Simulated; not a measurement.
Start from an 18-atom supercell of BaF₂ in the fluorite structure (space group Fm-3m, No. 225; a = 6.195 Å) at its relaxed geometry.

Calculations: r2SCAN, PAW, 500 eV (no spin-orbit coupling).

Before the change:

The mean distance from the defect site to its nearest host atoms is 2.68 Å, the gap of the supercell is 7.41 eV and the pressure is 0.0 GPa.

The change: one Ba atom is replaced by La, atoms relaxed at fixed cell, starting from a slightly rattled geometry.

Question: How does this affect the mean distance from the defect site to its nearest host atoms, total moment of the cell, gap of the supercell, pressure and largest displacement of a host atom from its site in the perfect cell?

Answer: The mean distance from the defect site to its nearest host atoms decreases by 0.165 Å to 2.52 Å; the total moment of the cell comes out as 1.0 μB; the gap of the supercell shrinks by 6.76 eV, from 7.41 eV to 0.65 eV; the pressure goes from zero to -1.7 GPa; the largest displacement of a host atom from its site in the perfect cell amounts to 0.30 Å.

The magnetic state is the one reached from the starting moments; the real material's order can differ, and small cells can't hold many antiferromagnetic ones. The cell is small, so the values are those of an ordered compound at a high defect concentration; dilute-limit values will differ. A gap here joins edges of opposite spin (a spin-flip gap). The defect cell is spin-polarised and ends with 1.0 μB.
